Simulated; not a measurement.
A computed series for Mg2Ge: response to strain

Base system: Mg2Ge in the anti-fluorite structure (space group Fm-3m, No. 225; a = 6.4212 Å). Axes: x, y, z lie along the cube axes.

Strains are applied to the cell and any free atomic positions relax.

The values are results of PBE, spin-orbit coupling left out, earlier PAW set, not measurements.

Candidates:
(a) isotropic strain −5.76 %
(b) isotropic strain −0.76 %
(c) uniaxial strain ε_xx = −5.83 %

Notes on the quantities. energy relative to the base: free energy F.

### Question
Order them by energy relative to the base, lowest first.

### Answer
(b) isotropic strain −0.76 % (+1.8 meV/atom), (c) uniaxial strain ε_xx = −5.83 % (+27 meV/atom), (a) isotropic strain −5.76 % (+123 meV/atom)

The mesh was chosen for an insulator and is coarse for the gapless case. No phonon test of stability was made. The final runs are not spin-polarised.
